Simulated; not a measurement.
Ti on the Al site + N vacancy in wurtzite AlN (start: the Al site; N 1.90 Å away; 96-site cell, 2×2×2 shifted sampling). Computed with PBE, PAW (plane waves to 420 eV). Total energies of the localised charge states, counted from that of charge +2, and their image corrections (point charge with alignment); the host's valence-band maximum lies at 6.942 eV on the cells' energy zero and its gap is 4.03 eV.

```tsv
charge	moment (μB)	E − E(first) (eV)	correction (eV)
+2	0.0	0.000	0.922
+1	1.0	9.255	0.251
0	2.0	18.681	0.000
−1	1.0	28.716	0.167
```

**Question.** Derive the transition levels above the valence-band maximum and say which of them are thermodynamic.

**Answer.** A level is the Fermi energy at which two charges have equal formation energy: ε(q/q′) = [E(q′) + corr(q′) − E(q) − corr(q)] / (q − q′) − E_VBM.
ε(+2/+1) = [(9.255 + 0.251) − (0.000 + 0.922)] / 1 − 6.942 = 1.64 eV
ε(+1/0) = [(18.681 + 0.000) − (9.255 + 0.251)] / 1 − 6.942 = 2.23 eV
ε(0/−1) = [(28.716 + 0.167) − (18.681 + 0.000)] / 1 − 6.942 = 3.26 eV
Thermodynamic levels at least 0.1 eV inside the gap: (+2/+1) at 1.64 eV; (+1/0) at 2.23 eV; (0/−1) at 3.26 eV. They hold to tenths of an eV in this cell. Charges with a result: +2, +1, 0, −1. Others weren't obtained, and one of them could lie lower, also by skipping a charge. The geometries come from one start. Flagged in the runs: a host whose relaxation on this sampling wasn't shown to rest.
